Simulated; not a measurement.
Structures of equal composition on the (111)B surface of zinc-blende BN (N plane on top): 2x2 cell from a buckled start; relaxed from the ideal N-terminated 1x1. The slabs share one bottom face, and each structure is named by its start. These are constructed structures in small cells; real faces may alloy, dewet or reconstruct in larger ones, and not all known structures of the face are among them. Slabs of about 11 Å with all that they carry, Fermi-Dirac smearing of 0.025 eV. Bottom of the slabs: H caps. Relaxed from the named starts with such symmetry as they have, on meshes of like density; energies extrapolated to zero smearing; no spin-orbit coupling, no U. Spin-polarised runs, if any, are marked in brackets, and their order is one that fits the cell; the others ran without spin. Where a second, spin-polarised start was run, the lower counts.

Method: PBE (plane waves to 420 eV, PAW).

Problem. Rank these by energy per 1x1 cell (lowest first), as PBE gives it.

Solution. 2x2 cell from a buckled start (0.000 eV (3 B–N bonds broke) [spin, 3.0 μB a cell], gap 0.31 eV on the mesh), relaxed from the ideal N-terminated 1x1 (0.026 eV [spin, 3.0 μB a cell], no gap over 0.04 eV on the mesh)
